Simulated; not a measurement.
## ZnF2: transverse stress against strain

ZnF2 (rutile, P4_2/mnm, 12.197 Å³/atom at rest, c along z) under a strain ε along c (axis z), the other axes held. PBE in a plane-wave DFT program (PAW, default set), 420 eV, 7×7×10 Γ-centred mesh, Fermi-Dirac smearing 0.05 eV; ions are relaxed within the symmetry of each cell. Stress is positive for a compressed cell.

Here s stands for strain and y for stress xx.

```
strain (%)  stress xx (GPa)
----------  ---------------
-1.20                  1.01
-0.60                  0.50
0.00                   0.00
0.60                  -0.48
1.20                  -0.95
3.00                      ?
```

Question: Using a straight line, estimate the missing y at s = 3.00 from the other rows, showing the fit.

Answer: Means: s 0, y 0.016. About the means, the sum of products is -2.9400 and the sum of squares of s is 3.6000; the slope is their ratio. Least squares gives y = 0.016 - 0.8167·s. Residuals (row less fit): 0.014, -0.006, -0.016, -0.006, 0.014; standard error 0.015 (degrees of freedom: 3). The slope gives the elastic constant C13 = 82 ± 0.8 GPa. At the withheld row, y = 0.016 - 0.8167 × 3.0 = -2.434 GPa. The calculation gives -2.30 GPa, 0.134 GPa above the prediction (4.0 % of the range of y in the table). The row lies outside the fitted rows, so this is an extrapolation. From the scatter of the fitted rows alone, a prediction at this place has a standard error of 0.030 GPa, so the miss is 4.5 times that.

One order more, fitted to all 11 runs of the series, follows each within 0.01, so the miss is the next term of a smooth law. Rows are the converged runs of the series near zero and its far end; series whose fitted rows scatter by over a few per cent of the range, as at a crossing or softening among them, aren't shown in this form. Most that stay on the fit to the last digits aren't either.
